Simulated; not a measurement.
Start of a relaxation of rock-salt YP (0 0 1) on zinc-blende GaAs (0 0 1) (film strained to the substrate, started from cuts of the bulks and a machine-learned relaxation), prepared with a machine-learned potential:

```
CELL_PARAMETERS angstrom
      4.06279     0.00000     0.07068
      0.00000     4.06279     0.00070
      0.49425     0.34485    26.95886
ATOMIC_POSITIONS crystal
  As 0.08818 0.50608 0.08914
  As 0.00797 0.47546 0.30493
  As 0.54736 0.98641 0.19772
  As 0.94369 0.45647 0.52569
  As 0.48131 0.96589 0.41297
  Ga 0.05981 0.99794 0.14622
  Ga 0.60065 0.43974 0.04066
  Ga 0.99471 0.97127 0.35883
  Ga 0.51799 0.48158 0.25177
  Ga 0.16510 0.95302 0.56219
  Ga 0.45240 0.46131 0.46462
  P  0.71700 0.44410 0.74731
  P  0.25485 0.94997 0.64656
  P  0.66291 0.41889 0.95495
  P  0.18714 0.93288 0.85414
  Y  0.21530 0.94402 0.74975
  Y  0.75109 0.45020 0.64185
  Y  0.16472 0.91822 0.95838
  Y  0.68780 0.43327 0.85165
```

Computed with PBE (plane waves to 420 eV, PAW). Scalar-relativistic, without spin–orbit coupling; the runs are not spin-polarised. Its k-point mesh 8×8×1, Fermi–Dirac width 0.05 eV.

Held fixed: cell quantities a, b, gamma; free forces relaxed under 0.04 eV/Å.

**Question.** What does it relax into, and how much energy is released?

**Answer.** The energy falls by 0.442 eV, and the end has space group P1.

```
CELL_PARAMETERS angstrom
      4.06114     0.00029     0.13573
      0.00094     4.06263    -0.03629
      0.92742     0.09954    26.85939
ATOMIC_POSITIONS crystal
  As 0.08731 0.44737 0.09081
  As 0.98841 0.45519 0.30718
  As 0.53722 0.94775 0.19979
  As 0.88236 0.46302 0.52881
  As 0.44083 0.95983 0.41442
  Ga 0.06131 0.95571 0.14632
  Ga 0.60960 0.31276 0.04062
  Ga 0.96536 0.95725 0.36085
  Ga 0.51247 0.45026 0.25372
  Ga 0.28499 0.96378 0.55125
  Ga 0.41359 0.46190 0.46908
  P  0.73764 0.47022 0.74688
  P  0.28794 0.96570 0.64216
  P  0.64201 0.50142 0.95599
  P  0.18930 0.97526 0.85294
  Y  0.23702 0.96985 0.74851
  Y  0.78968 0.46601 0.64356
  Y  0.14238 0.98959 0.95503
  Y  0.69059 0.47384 0.85141
```
